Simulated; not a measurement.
BeTe: strain along the normal

BeTe (zinc blende, F-43m, 22.707 Å³/atom at rest) under an equal strain ε in the (001) plane with the normal axis free, as in a coherent film. PBE in a plane-wave DFT program (PAW, default set), 420 eV, 10×10×10 Γ-centred mesh, Fermi-Dirac smearing 0.05 eV; ions are relaxed within the symmetry of each cell.

Here s stands for strain and y for normal strain.

```csv
strain (%),normal strain (%)
-1.50,1.13
-1.00,0.76
-0.50,0.38
0.00,0.00
0.50,-0.37
1.00,-0.75
1.50,-1.14
3.00,?
```

Fit y of the 7 rows that show it with a straight line. Means: s 0, y 0.001. About the means, the sum of products is -5.2900 and the sum of squares of s is 7.0000; the slope is their ratio. Least squares gives y = 0.001 - 0.7557·s. Residuals (row less fit): -0.005, 0.003, 0.001, -0.001, 0.007, 0.005, -0.007; standard error 0.006 (degrees of freedom: 5). The slope, -0.76 ± 0.00, is the elastic response of the normal axis, −2C12/C11 for this plane.

### Question
Estimate the missing y (s = 3.00); what did the run itself give?

### Answer
y = 0.001 - 0.7557 × 3.0 = -2.266%. The calculation gives -2.31%, 0.044% below the prediction (1.3 % of the range of y in the table). The row lies outside the fitted rows, so this is an extrapolation. The fitted rows stay within 0.01% strain of the line.

One order more, fitted to all 13 runs of the series, follows each within 0.01, so the miss is the next term of a smooth law. Rows are the converged runs of the series near zero and its far end; series whose fitted rows scatter by over a few per cent of the range, as at a crossing or softening among them, aren't shown in this form. Most that stay on the fit to the last digits aren't either.
